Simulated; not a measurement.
Nb₂O₅ (C2/m, No. 12, 7 atoms in the cell; start mp-1595), treated with r²SCAN (plane waves, PAW).

Numerical settings: plane-wave cutoff 560 eV, 10×10×8 k mesh (along the axes of the cell as run), Fermi–Dirac smearing 0.01 eV, no spin polarisation, scalar-relativistic PAW data made under PBE.

Cell (relaxed at this level):

```cif
data_Nb2O5
_chemical_formula_sum 'Nb2 O5'
_space_group_name_H-M_alt 'P 1'
_space_group_IT_number 1
_cell_length_a 6.72296
_cell_length_b 6.72296
_cell_length_c 3.98537
_cell_angle_alpha 90.685
_cell_angle_beta 90.685
_cell_angle_gamma 33.044
loop_
_space_group_symop_operation_xyz
  'x, y, z'
loop_
_atom_site_label
_atom_site_type_symbol
_atom_site_fract_x
_atom_site_fract_y
_atom_site_fract_z
_atom_site_occupancy
Nb1 Nb 0.85363 0.85363 0.93277 1
Nb2 Nb 0.14637 0.14637 0.06723 1
O1 O 0.85124 0.85124 0.48805 1
O2 O 0.14876 0.14876 0.51195 1
O3 O 0.00000 0.00000 0.00000 1
O4 O 0.68480 0.68480 0.00408 1
O5 O 0.31520 0.31520 0.99592 1
```

**Question.** Predict the band gap, smallest direct gap on the k points sampled and direct gap at Γ.

**Answer.** 
* **band gap**: 2.75 eV
* **smallest direct gap on the k points sampled**: 3.37 eV
* **direct gap at Γ**: 3.75 eV

Spin–orbit coupling is not included.

Static lattice: no zero-point or thermal effects.

Computing time: roughly 80 core-seconds.

A start named mp-… is a Materials Project structure, which need not be a measured phase.
